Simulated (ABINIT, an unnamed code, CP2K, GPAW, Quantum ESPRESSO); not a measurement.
## One structure in several programs: Zr2CuSb3 (P-4m2, 6 atoms in the cell)

Self-consistent single point.

```
Zr2CuSb3
1.0
    3.97808     0.00000     0.00000
    0.00000     3.97808     0.00000
    0.00000     0.00000     8.76379
Zr Cu Sb
2 1 3
Cartesian
  0.00000   1.98904   6.46426
  1.98904   0.00000   2.29953
  0.00000   0.00000   0.00000
  1.98904   1.98904   0.00000
  0.00000   1.98904   3.31823
  1.98904   0.00000   5.44556
```

All programs got the same cell, k-point mesh and kind of occupations (in the unnamed code's words: kpoints.mp_grid.grid = 5 5 3; scf.occupations.method = gaussian; scf.occupations.width = 0.272 eV); potentials, basis and cutoffs are each program's usual ones.

```tsv
code	model	pressure (GPa)	largest force (eV/Å)	k-points	cutoff
unnamed code	PBEsol, PAW files made with PBE	-6.78	0.093	12	default
Quantum ESPRESSO	PBEsol, PSlibrary PAW (PBE) pseudopotentials	-6.84	0.078	12	55 Ry
GPAW	PBEsol, GPAW PAW datasets PBEsol (made by gpaw-setup)	-7.05	0.106	12	800 eV
CP2K	PBEsol, GPW, DZVP-MOLOPT-SR-GTH basis, GTH-PBE potentials (GTH_POTENTIALS)	-4.41	0.108	38	grid 600 Ry
ABINIT	PBEsol, PAW (JTH v2.0 PBE PAW, files made for PBE)	-6.87	0.097	12	30 Ha
```

Size of the force on each atom (eV/Å): Sizes of forces hide their directions.

```csv
code,Zr1,Zr2,Cu3,Sb4,Sb5,Sb6
unnamed code,0.084,0.084,0.000,0.000,0.093,0.093
Quantum ESPRESSO,0.073,0.073,0.000,0.000,0.078,0.078
GPAW,0.106,0.106,0.000,0.000,0.096,0.096
CP2K,0.009,0.009,0.000,0.000,0.108,0.108
ABINIT,0.089,0.089,0.000,0.000,0.097,0.097
```

The spread over the programs that give each value: pressure within 2.64 GPa; largest force within 0.030 eV/Å.

The starting cell comes from a database of computed structures (which also holds hypothetical and non-ambient phases and stackings), without a prior relaxation at this level. Its lattice was rescaled by a random factor within 2.5 % of one. On the unnamed code's run: Spin-orbit coupling is off. Spin polarisation is off. In the base run, with a pressure of about -7 GPa the cell is away from its equilibrium volume at this level.

Why do the programs differ, and what cannot be compared?

Differences of this kind can come from the potentials, where these differ, and from what each basis and cutoff leave unconverged. The valence holds different numbers of electrons (unnamed code 88, Quantum ESPRESSO 50, GPAW 80, CP2K 50, ABINIT 88). The zero of total energies and Fermi levels follows the potentials and each program's conventions, so they are not compared here. CP2K uses small atom-centred bases, whose incompleteness enters pressures, forces and empty levels differently from a plane-wave cutoff. The unnamed code's pressure is given at a fixed set of plane waves, as the other plane-wave codes print theirs. The programs reduce the same mesh by symmetry to different extents, which changes the work and not the result. In the pressure, CP2K (by 2.45) lies more than 1 GPa from the median of the plane-wave programs.

Left out of this page: Elk (not drawn, or without a comparable value); FLEUR (with a known weakness of the program).

Keys are those of the unnamed code.
